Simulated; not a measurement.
BiBr3 (within 0.1 Å of C2/m, No. 12, 16 atoms in the cell; start mp-2913080), treated with PBEsol (plane waves, PAW).

Run with plane-wave cutoff 500 eV, 6×4×6 k mesh (along the axes of the cell as run), gaussian smearing 0.02 eV, scalar-relativistic PAW data made under PBE.

Cell (relaxed at this level):

Space group P2₁/c (No. 14); a = 7.0172 Å, b = 12.4920 Å, c = 7.2287 Å, α = γ = 90.00°, β = 108.95°

| atom | site | symmetry | x | y | z |
|---|---|---|---|---|---|
| Bi | 4e | 1 | 0.0003 | 0.1667 | 0.0007 |
| Br | 4e | 1 | 0.2498 | 0.3235 | 0.2560 |
| Br | 4e | 1 | 0.2530 | 0.5003 | 0.7232 |
| Br | 4e | 1 | 0.7512 | 0.1761 | 0.2460 |

Predict the band gap.


* **band gap**: 2.76 eV (on the SCF k mesh)

Note: the cell has widely spaced layers and the level no dispersion term, so their spacing and the moduli can rest on weak binding.

Spin–orbit coupling is not included; with these elements it can move the gap by several tenths of an eV or more.

Cost on a shared machine: about 40 core-minutes (a rough figure).

A start named mp-… is a Materials Project structure, which need not be a measured phase.
